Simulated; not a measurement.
Start from a 24-atom supercell of HfN in the rock salt structure (space group Fm-3m, No. 225; a = 4.502 Å) at its relaxed geometry.

All numbers come from an electronic-structure code, PBEsol, PAW, cutoff 420 eV, without spin-orbit coupling.

For the base:

The pressure is 0.0 GPa and the mean distance from the defect site to its nearest host atoms comes out as 2.25 Å.

It is then changed as follows: a neutral Hf vacancy, atoms relaxed at fixed cell, starting from a slightly rattled geometry.

Task: Estimate the effect on the largest displacement of a host atom from its site in the perfect cell.

Result: The largest displacement of a host atom from its site in the perfect cell comes out as 0.08 Å.

Task: Estimate the effect on the pressure.

Result: The pressure goes from zero to -2.6 GPa.

Task: What does the calculation give for the mean distance from the defect site to its nearest host atoms after the change?

Result: The mean distance from the defect site to its nearest host atoms increases by 0.08 Å to 2.33 Å.

In so small a cell the defect repeats every few ångströms: this is an ordered compound, not a dilute defect. All final runs are without spin polarisation. The defect cell is not spin-polarised.
